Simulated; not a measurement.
# AlCr2C, pressure series

Consider AlCr₂C (space group P6_3/mmc, No. 194; a = 2.812 Å, c = 12.599 Å; non-magnetic).

Cell and atoms are relaxed at each pressure.

Computed with Kohn–Sham DFT with the PBEsol functional, run with PAW and 420 eV plane waves, no SOC.

```json
[
 {"variant": "base", "volume per atom": "10.78 Å³", "c/a ratio": "4.481"},
 {"variant": "pressure −2 GPa", "volume per atom": "10.89 Å³", "c/a ratio": "4.480"},
 {"variant": "pressure −1 GPa", "volume per atom": "10.84 Å³", "c/a ratio": "4.480"},
 {"variant": "pressure 0.3 GPa", "volume per atom": "10.77 Å³", "c/a ratio": "4.481"},
 {"variant": "pressure 0.7 GPa", "volume per atom": "10.75 Å³", "c/a ratio": "4.481"},
 {"variant": "pressure 1.5 GPa", "volume per atom": "10.71 Å³", "c/a ratio": "4.482"},
 {"variant": "pressure 3 GPa", "volume per atom": "10.63 Å³", "c/a ratio": "4.482"},
 {"variant": "pressure 5 GPa", "volume per atom": "10.53 Å³", "c/a ratio": "4.484"},
 {"variant": "pressure 7.5 GPa", "volume per atom": "(withheld)", "c/a ratio": "(withheld)"},
 {"variant": "pressure 10 GPa", "volume per atom": "10.31 Å³", "c/a ratio": "4.487"}
]
```

Problem. Complete the table.

Solution. 
- pressure 7.5 GPa, volume per atom: 10.42 Å³
- pressure 7.5 GPa, c/a ratio: 4.485

Load acts through the strain it causes; cell and atoms are relaxed under it. No phonon test of stability was made. No other phases were tried under pressure. Seeded moments were not kept for the base. The final runs are not spin-polarised.
